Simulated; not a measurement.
## A computed series for CdSe: response to strain

Take CdSe in the zinc blende structure (space group F-43m, No. 216; a = 6.196 Å) as the base. Axes: x, y, z lie along the cube axes.

Strains are applied to the cell and any free atomic positions relax.

The values are results of PBE, PAW, 420 eV (spin-orbit coupling left out), not measurements.

Notes on the quantities. pressure: mean of the normal stresses, compression positive.

```csv
change,band gap,largest internal atomic displacement,pressure
base,0.49 eV,–,-0.01 GPa
tensor shear ε_xy = +1.14 %,(withheld),0.014 Å,-0.01 GPa
tensor shear ε_xy = +1.43 %,0.43 eV,0.017 Å,-0.01 GPa
tensor shear ε_xy = +1.71 %,0.42 eV,0.021 Å,-0.01 GPa
tensor shear ε_xy = +2.00 %,0.41 eV,0.024 Å,-0.02 GPa
tensor shear ε_xy = +0.57 %,0.47 eV,–,-0.01 GPa
tensor shear ε_xy = +0.86 %,0.46 eV,(withheld),-0.01 GPa
```

Task: Some entries are withheld; estimate them.

Result: 
- tensor shear ε_xy = +1.14 %, band gap: 0.45 eV
- tensor shear ε_xy = +0.86 %, largest internal atomic displacement: 0.011 Å

Whether these cells are dynamically stable was not tested.
